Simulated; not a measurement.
Migration of interstitial Cu, charge +1, in different hosts. Calculation: PBE, PAW (plane waves to 420 eV).

Barriers are those of the lowest checked hop between equivalent sites, from the lowest site run (climbing-image NEB, static, fixed cells, no finite-size terms; on the finer meshes named, energies are single points at the band's geometries). One hop need not carry long-range diffusion, and untried routes could be lower. Saddle orders were checked for a part of the study's bands only and are not shown. Charge states are imposed.

```
Host                              Route  Hop (Å)                                                                            Neighbours at the saddle  Barrier (eV)                     Cell
--------------------  -----------------  -------  --------------------------------------------------------------------------------------------------  ------------  -----------------------
CaS (Fm-3m)           Cu moves farthest     2.85                                                                         2 Ca at 2.57; 2 S at 2.11 Å          0.94  64 sites, 2×2×2 shifted
MgS (Fm-3m)           Cu moves farthest     2.61                                                                         2 Mg at 2.42; 2 S at 2.10 Å          1.14  64 sites, 2×2×2 shifted
silicon               Cu moves farthest     2.37                                                                                      6 Si at 2.37 Å          0.11  64 sites, 3×3×3 shifted
chalcopyrite CuGaSe2  Cu moves farthest     1.76  2 Cu at 2.43; Ga at 2.68, Ga at 2.70; Se at 2.60, Se at 2.80, Se at 2.84, Se at 2.86, Se at 2.87 Å          0.06  64 sites, 2×2×2 shifted
KCl (Fm-3m)           Cu moves farthest     3.19                                                                                      2 Cl at 2.11 Å           [?]  64 sites, 2×2×2 shifted
```

Q: What belongs in the gaps?

A: 
- KCl (Fm-3m), Barrier (eV): 0.30
